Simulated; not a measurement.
Start from GeTe (space group R3m, No. 160; a = 4.227 Å, c = 10.920 Å (hexagonal axes)).

The values are results of plane-wave PAW DFT at the PBE level (unnamed code 420 eV), no spin-orbit coupling, not measurements.

One change was made to it. Results:

```
quantity                             base        after
-----------------------------  ----------  -----------
shortest interatomic distance     2.852 Å      2.476 Å
density                        5.90 g/cm³  10.95 g/cm³
```

Problem. Name the change that was made.
(A) pressure 100 GPa
(B) pressure 50 GPa
(C) pressure 30 GPa
(D) pressure 15 GPa

Solution. A, pressure 100 GPa. For comparison, the shortest interatomic distance in the other runs: pressure 15 GPa gives 2.810 Å; pressure 30 GPa gives 2.701 Å; pressure 50 GPa gives 2.609 Å.

A case with no gap was solved on a k-mesh chosen for an insulator, which is coarse for it. Load acts through the strain it causes; cell and atoms are relaxed under it. No phonon test of stability was made. No other phases were tried under pressure. All final runs are without spin polarisation. Along this pressure series the structure jumps between pressure 7 GPa and pressure 15 GPa; cells beyond that are another form of it.
